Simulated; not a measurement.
A structure of (Rh,Ir) alloy cell IrRh (face-centred cubic start) off equilibrium:

```yaml
crystal:
  lattice:
    - [3.86518, 3.86367, 3.86397]
    - [3.86527, -3.86341, 3.86363]
    - [3.86518, -3.86376, -3.86388]
  atoms:
    - { symbol: Rh, position: [0.99802, 0.75215, 0.75021] }
    - { symbol: Ir, position: [0.24795, 0.00219, 0.74962] }
    - { symbol: Ir, position: [0.99794, 0.49814, 0.49983] }
    - { symbol: Rh, position: [0.50021, 0.24975, 0.74586] }
    - { symbol: Rh, position: [0.25193, 0.75017, 0.49778] }
    - { symbol: Ir, position: [0.75016, 0.50053, 0.74589] }
    - { symbol: Rh, position: [0.00194, 0.25001, 0.25227] }
    - { symbol: Ir, position: [0.49982, 0.99999, 0.50030] }
    - { symbol: Ir, position: [0.25179, 0.49995, 0.25192] }
    - { symbol: Ir, position: [0.74984, 0.25160, 0.50111] }
    - { symbol: Ir, position: [0.50038, 0.74824, 0.25168] }
    - { symbol: Ir, position: [0.00238, 0.99966, 0.99797] }
    - { symbol: Rh, position: [0.24824, 0.24761, 0.00027] }
    - { symbol: Rh, position: [0.74986, 0.99742, 0.25257] }
    - { symbol: Rh, position: [0.49968, 0.50260, 0.00258] }
    - { symbol: Rh, position: [0.74987, 0.75000, 0.00014] }
```

Computed with r2SCAN (plane waves to 500 eV, PAW). No spin–orbit coupling. Its k-point mesh 6×6×6, Fermi–Dirac width 0.05 eV.

Question: What forces act on the atoms (eV/Å, in the order given), and what is the pressure?

Answer: 
```csv
atom,Fx,Fy,Fz
Rh1,-0.028,0.134,-0.037
Ir2,0.021,0.171,0.021
Ir3,0.148,0.056,0.181
Rh4,0.162,-0.144,-0.122
Rh5,0.018,-0.131,-0.138
Ir6,0.137,-0.156,-0.211
Rh7,-0.182,0.038,0.028
Ir8,-0.021,0.019,-0.005
Ir9,-0.119,-0.032,-0.009
Ir10,-0.116,0.087,-0.052
Ir11,-0.023,-0.054,0.106
Ir12,-0.011,-0.194,-0.158
Rh13,0.150,-0.061,0.127
Rh14,0.018,0.032,0.194
Rh15,-0.168,0.219,0.052
Rh16,0.016,0.015,0.021
```

Pressure: -9.85 GPa.
